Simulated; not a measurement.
Starting structure for a constructed model of the (110) surface of bcc Ta, a cell of two sites (a+b, b-a) layer of Ga, one a cell, on the site that continues the host's stacking (bottom of the slab: a bare face, its two planes held).

```
CELL_PARAMETERS angstrom
      1.91624     2.70998     0.00000
     -3.83249     2.70998     0.00000
      0.00000     0.00000    30.50000
ATOMIC_POSITIONS crystal
  Ta 0.50000 0.00000 0.26588
  Ta 0.00000 0.50000 0.26588
  Ta 0.00000 0.00000 0.34282
  Ta 0.50000 0.50000 0.34282
  Ta 0.50000 0.00000 0.41977
  Ta 0.00000 0.50000 0.41977
  Ta 0.00000 0.00000 0.49672
  Ta 0.50000 0.50000 0.49672
  Ta 0.50000 0.00000 0.57367
  Ta 0.00000 0.50000 0.57367
  Ta 0.00000 0.00000 0.65061
  Ta 0.50000 0.50000 0.65061
  Ga 0.50000 0.00000 0.73412
```

Calculation: PBE (plane waves to 420 eV, PAW).

Slab: 13 atoms, 14.3 Å thick at the start; k 11x8x1, smearing 0.1 eV, dipole-corrected; 4 atoms held, the rest relaxed; start symmetry kept, larger cells not searched; no spin, no spin-orbit, no U. Held atoms (counted from 1): 1, 2, 3, 4.

Q: Which atoms move most when this structure relaxes, how far, and what energy is gained?

A: the energy falls by 0.29 eV. It is one candidate, not shown to be the stable structure of the face. Moves over a fifth of the largest (Å, atoms counted from 1):

```csv
atom,Δx,Δy,Δz
Ga13,0.00,0.00,-0.55
```

Path of the relaxation:

```tsv
step	E − E_final (eV)	largest force component (eV/Å)
1	0.285	0.735
2	0.169	0.760
3	0.029	0.243
4	0.005	0.158
5	0.000	0.029
6	0.000	0.008
```
